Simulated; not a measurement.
# MgI2, pressure series

Take MgI$_{2}$ in the CdI2 type structure (space group P-3m1, No. 164; a = 4.060 Å, c = 6.580 Å; layered, stacked along the Cartesian z axis) as the base.

Cell and atoms are relaxed at each pressure.

Computed with PBEsol-D3(BJ), scalar-relativistic without spin-orbit coupling.

Notes on the quantities. enthalpy: H = E + PV relative to the base's energy.

```csv
change,band gap,enthalpy,lattice parameter a
base,3.34 eV,–,7.672 bohr
pressure −1 GPa,3.47 eV,-0.20 eV/atom,7.766 bohr
pressure 0.3 GPa,?,+0.06 eV/atom,?
pressure 0.7 GPa,3.29 eV,+0.13 eV/atom,7.614 bohr
pressure 1.5 GPa,3.25 eV,+0.28 eV/atom,7.557 bohr
pressure 3 GPa,3.15 eV,+0.56 eV/atom,7.463 bohr
pressure 5 GPa,3.00 eV,+0.90 eV/atom,7.354 bohr
pressure 7.5 GPa,2.84 eV,+1.32 eV/atom,7.240 bohr
pressure 10 GPa,2.71 eV,+1.72 eV/atom,7.141 bohr
```

Fill in the withheld entries from the trend.


- pressure 0.3 GPa, band gap: 3.32 eV
- pressure 0.3 GPa, lattice parameter a: 7.646 bohr

With I present, leaving out spin-orbit coupling can change the band edges. Load acts through the strain it causes; cell and atoms are relaxed under it. No phonon test of stability was made. Competing high-pressure phases were not computed.
